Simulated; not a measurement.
Start from MoS₂ in the 2H-MoS2 type structure (space group P6_3/mmc, No. 194; a = 3.109 Å, c = 11.709 Å; layered, stacked along the Cartesian z axis).

One thing is altered: a negative pressure, −2 GPa.

Levels (PAW): PBEsol-D3(BJ) (420 eV, no spin-orbit coupling); PBEsol+SOC (420 eV, with spin-orbit coupling).

The geometry is relaxed with PBEsol-D3(BJ).

| Property | Result |
|---|---|
| PBEsol-D3(BJ) smallest direct gap | 1.76 eV |
| PBEsol-D3(BJ) hole mass | 1.0 mₑ along c, 0.60 mₑ across (at Γ) |
| PBEsol-D3(BJ) gap character | indirect, Γ → K–Γ (44 % along) |
| PBEsol-D3(BJ) lowest conduction level above the VBM at special points | K 1.08 eV; H 1.08 eV; M 1.64 eV; L 1.67 eV |

With PBEsol+SOC at the same geometry, the smallest direct gap decreases by 0.03 eV to 1.73 eV; the hole mass stays at 1.0 mₑ along c, 0.60 mₑ across (at Γ); the gap character remains indirect, Γ → K–Γ (44 % along); the lowest conduction level above the VBM at special points changes from K 1.08 eV; H 1.08 eV; M 1.64 eV; L 1.67 eV to K 1.07 eV; H 1.07 eV; M 1.63 eV; L 1.66 eV.

Single points use the geometry relaxed with PBEsol-D3(BJ). The spin-orbit shifts are approximate. Load acts through the strain it causes; cell and atoms are relaxed under it. Effective masses come from finite differences of ±0.01 Å⁻¹. Stability against distortions was not tested.
